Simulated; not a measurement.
Here is the system:

```
CELL_PARAMETERS angstrom
      0.00000     2.55498     2.59153
      2.55498     0.00000     2.59153
      2.55498     2.55498     0.00000
ATOMIC_POSITIONS crystal
  Sr 0.00000 0.00000 0.00000
  O  0.50000 0.50000 0.50000
```

All values below come from PBE, rigid bands (plane waves, PAW, scalar-relativistic). Condition of this run: uniaxial stress along [001] of -1.8 GPa (compression positive) (the target of the relaxation). Cell: cell and atoms relaxed with PBEsol, then loaded as said.

Question: What conductivity effective mass do dilute electrons have at 300 K?

Answer: 0.58 (x), 0.58 (y), 0.43 (z) mₑ.

Question: What conductivity effective mass do dilute holes have at 300 K?

Answer: 0.97 (x), 0.97 (y), 3.5 (z) mₑ.

Question: And the band gap?

Answer: 3.28 eV at this level; semilocal functionals usually fall short of the measured gap.

Rigid bands, one relaxation time for all states, no polarons. Spin-orbit coupling is left out; where it splits the top of the valence band it changes the hole mass and lowers the gap by about a third of the splitting. Geometry: cell and atoms relaxed with PBEsol.
